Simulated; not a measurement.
Take C in the graphite type structure (space group P6_3/mmc, No. 194; a = 2.458 Å, c = 6.565 Å; layered, stacked along the Cartesian z axis) as the base. Axes: x lies along a and z along c of the hexagonal cell.

All numbers come from PBEsol-D3(BJ), no spin-orbit coupling, earlier PAW set.

Base values:

- Pressure = 0.0 GPa
- Band gap = zero
- Shortest interatomic distance = 1.419 Å

Modification: the cell is compressed by 1.28 % along x with no lateral relaxation; the atoms relax in the strained cell.

**Question.** Estimate the effect on the energy relative to the base.

**Answer.** The energy grows by 5.0 meV/atom.

**Question.** What happens to the pressure?

**Answer.** The pressure (mean of the normal stresses, compression positive) goes from zero to 6.0 GPa.

**Question.** Estimate the effect on the largest internal atomic displacement.

**Answer.** The largest internal atomic displacement amounts to 0.021 Å.

**Question.** Predict the new band gap.

**Answer.** The band gap is still zero.

**Question.** Estimate the effect on the shortest interatomic distance.

**Answer.** The shortest interatomic distance decreases by 0.012 Å, from 1.419 Å to 1.407 Å.

Whether these cells are dynamically stable was not tested.
